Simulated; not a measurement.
Response to strain in KNbO3

Consider KNbO3 in the cubic perovskite structure (space group Pm-3m, No. 221; a = 3.986 Å). Axes: x, y, z lie along the cube axes.

Strains are applied to the cell and any free atomic positions relax.

Levels (PAW): PBEsol (420 eV, no spin-orbit coupling); r2SCAN (500 eV, spin-orbit coupling left out); HSE06 (420 eV, without spin-orbit coupling).

Band gaps by level, all at the geometries relaxed with PBEsol:

```json
[
 {"case": "base", "PBEsol": "1.53 eV", "r2SCAN": "1.97 eV", "HSE06": "2.85 eV"},
 {"case": "isotropic strain +1.32 %", "PBEsol": "1.45 eV", "r2SCAN": "?", "HSE06": "?"},
 {"case": "uniaxial strain ε_xx = −3.62 %", "PBEsol": "1.55 eV", "r2SCAN": "1.99 eV", "HSE06": "?"},
 {"case": "uniaxial strain ε_zz = −0.45 %", "PBEsol": "1.53 eV", "r2SCAN": "1.97 eV", "HSE06": "2.85 eV"}
]
```

**Question.** Some entries are withheld; estimate them.

**Answer.** 
- isotropic strain +1.32 %, r2SCAN: 1.87 eV
- isotropic strain +1.32 %, HSE06: 2.74 eV
- uniaxial strain ε_xx = −3.62 %, HSE06: 2.88 eV

Single points use the geometry relaxed with PBEsol. HSE06 gaps are upper bounds (no full band path). Stability against distortions was not tested. Many cubic perovskites are stable only at high temperature; tilts and polar distortions were not tested. This is not the structure that KNbO3 has at room temperature and ambient pressure.
